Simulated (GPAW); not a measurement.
GPAW run on AlAgS2 (I-42d, 8 atoms in the cell): self-consistent single point.

Level of theory: LDA (Perdew-Wang 92), GPAW PAW datasets LDA (gpaw-data 1.0.1) (plane waves; GPAW).

```
AlAgS2
1.0
   -2.84750     2.84750     5.13000
    2.84750    -2.84750     5.13000
    2.84750     2.84750    -5.13000
Ag Al S
2 2 4
Cartesian
  0.00000   0.00000   0.00000
  0.00000   2.84750   2.56500
  0.00000   0.00000   5.13000
  2.84750   0.00000   2.56500
  1.70850   1.42375   1.28250
  1.42375   3.98650  -1.28250
  1.13900   1.42375   6.41250
  1.42375  -1.13900   3.84750
```

Reference input (self-consistent single point, DFT PBEsol, plane waves, GPAW PAW datasets PBEsol (made by gpaw-setup)): mode = pw; ecut = 550 eV; xc = PBEsol; kpts = 4 4 4; mesh shift (steps) = 0 0 0; occupations.name = methfessel-paxton; occupations.width = 0.272 eV; occupations.order = 0; nbands = -16; convergence.forces = 0.001 eV/Å; symmetry.symmorphic = false; symmetry.tolerance = 0.0005. This run's input differs from it in these lines:

```diff
@@ -19,7 +19,7 @@
 calc = GPAW(mode={'name': 'pw', 'ecut': 550},
-            xc='PBEsol',
+            xc='LDA',
             kpts={'size': (4, 4, 4), 'gamma': True},
             occupations={'name': 'methfessel-paxton', 'width': 0.272, 'order': 0},
-            nbands=-16,
-            convergence={'forces': 0.001},
+            nbands=-8,
+            convergence={'forces': 0.001, 'bands': -6},
             symmetry={'symmorphic': False, 'tolerance': 0.0005},
```

Its files differ too (potentials: GPAW PAW datasets LDA (gpaw-data 1.0.1)).

Output, abridged:

```
     iter     time        total  log10-change:
                         energy   eigst   dens  force
iter:   1 --:--:--   -42.142817   +0.20
iter:   2 --:--:--   -41.980551   -0.92  -1.20
iter:   3 --:--:--   -41.008449   -1.43  -1.22
iter:   4 --:--:--   -40.949873   -1.60  -1.40
iter:   5 --:--:--   -41.116743   -1.46  -1.57
iter:   6 --:--:--   -40.898122   -2.46  -2.04
iter:   7 --:--:--   -40.845113   -2.06  -2.17
iter:   8 --:--:--   -40.834261   -3.63  -2.70
iter:   9 --:--:--   -40.836440c  -4.28  -2.91
iter:  10 --:--:--   -40.833694c  -3.62  -2.74
iter:  11 --:--:--   -40.834106c  -4.18  -3.30
iter:  12 --:--:--   -40.833447c  -4.60  -3.34
iter:  13 --:--:--   -40.833432c  -5.43  -3.53
iter:  14 --:--:--   -40.833426c  -6.03  -3.89
iter:  15 --:--:--   -40.833425c  -6.84  -4.22c
iter:  16 --:--:--   -40.833424c  -6.27  -4.09c
iter:  17 --:--:--   -40.833423c  -7.90c -4.40c
iter:  18 --:--:--   -40.833423c  -6.59  -4.58c
iter:  19 --:--:--   -40.833422c  -7.49c -4.35c -2.49
iter:  20 --:--:--   -40.833421c  -7.80c -4.80c -2.58
iter:  21 --:--:--   -40.833421c  -8.83c -4.99c -3.32c
Converged after 21 iterations.

Dipole moment: (-2.482553, 2.482553, 0.000000) |e|*Ang

Energy contributions relative to reference atoms: (reference = -345384.242895)

Kinetic:        +42.509822
Potential:      -40.618127
External:        +0.000000
XC:             -43.023574
Entropy (-ST):   -0.000000
Local:           +0.298458
SIC:             +0.000000
--------------------------
Free energy:    -40.833421
Extrapolated:   -40.833421

Showing only first 2 kpts
 Kpt  Band  Eigenvalues  Occupancy
  0    30      3.68337    2.00000
  0    31      3.94913    2.00000
  0    32      5.85553    0.00000
  0    33      6.67711    0.00000

  1    30      3.56374    2.00000
  1    31      3.65427    2.00000
  1    32      7.35124    0.00000
  1    33      7.44326    0.00000

Fermi level: 4.94391

Gap: 1.901 eV
Transition (v -> c):
   [... lines left out ...]
Direct gap: 1.906 eV
   [... lines left out ...]
  2 Al    0.00000    0.00000    0.00000
  3 Al    0.00000    0.00000    0.00000
  4 S    -0.74713   -0.00000    0.00000
  5 S    -0.00000    0.74713    0.00000
  6 S     0.74713    0.00000    0.00000
  7 S     0.00000   -0.74713    0.00000

Stress tensor:
     0.012691     0.000000    -0.000000
     0.000000     0.012691     0.000000
    -0.000000     0.000000     0.006447
Stress (GPa, Voigt): [ 2.0333  2.0333  1.0329  0.     -0.      0.    ]
```

The run converged in 21 iterations. GPAW prints stress with tension positive. Against the reference run the pressure goes from 0.69 to -1.70 GPa and the largest force goes from 0.705 to 0.747 eV/Å.

The starting cell comes from a database of published, mostly measured structures (it also holds non-ambient and calculated ones), without a prior relaxation at this level.

Cost on one core of a shared machine: roughly 2 min.
